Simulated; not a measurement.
## Point defects in ZnCu2GeS4

Base system: a 16-atom supercell of ZnCu2GeS4 (space group I-4, No. 82; a = 5.267 Å, c = 10.485 Å) at its relaxed geometry.

One neutral defect a cell, atoms relaxed at fixed cell.

The values are results of PBEsol (PAW; 420 eV plane waves; no spin-orbit coupling), not measurements.

```csv
variant,largest displacement of a host atom from its site in the perfect cell,pressure
perfect supercell,–,0.0 GPa
"Zn vacancy, symmetric start",0.11 Å,-2.6 GPa
S on a Zn site (antisite),___,___
Cu vacancy,0.08 Å,-1.7 GPa
"Ge interstitial (started 2.14 Å from the nearest host atom)",1.18 Å,6.1 GPa
```

Q: Complete the table.

A: 
- S on a Zn site (antisite), largest displacement of a host atom from its site in the perfect cell: 0.48 Å
- S on a Zn site (antisite), pressure: 1.8 GPa

The cell is small, so the values are those of an ordered compound at a high defect concentration; dilute-limit values will differ. The mesh was chosen for an insulator and is coarse for the gapless case. The Zn vacancy, with its symmetric start, kept the site's symmetry and may sit on a saddle; the antisite and the Cu vacancy started slightly shaken, and the Ge interstitial started unshaken on a site without symmetry. Seeded moments were not kept for Zn vacancy, S on a Zn site (antisite), Cu vacancy and Ge interstitial (started 2.14 Å from the nearest host atom). Spin-polarised in the final run: Zn vacancy, S on a Zn site (antisite), Cu vacancy and Ge interstitial (started 2.14 Å from the nearest host atom); the other runs are not.
